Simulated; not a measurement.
Take CaS in the rock salt structure (space group Fm-3m, No. 225; a = 5.712 Å) as the base. Axes: x, y, z lie along the cube axes.

Computed with Kohn–Sham DFT with the PBE functional, run with PAW and 420 eV plane waves, no SOC.

For the base:

Band gap: 2.38 eV
Valence-band top at Γ: 0.00, 0.00, 0.00 eV

It is then changed as follows: biaxial strain −2.08 %, plane normal [111], relaxed out of plane (Cartesian); in-plane vectors clamped, the third vector and the atoms free.

**Question.** What happens to the out-of-plane strain, band gap, valence-band top at Γ and in-plane stress?

**Answer.** The out-of-plane strain is +1.40 %; the band gap shrinks by 0.13 eV, from 2.38 eV to 2.25 eV; the valence-band top at Γ (three highest levels, from the VBM) changes from 0.00, 0.00, 0.00 eV to 0.00, 0.00, -0.19 eV; the mean in-plane stress (compression positive) amounts to +2.5 GPa.

Gaps are Kohn–Sham eigenvalue differences; semilocal functionals usually give less than the measured gap. Stability against distortions was not tested.
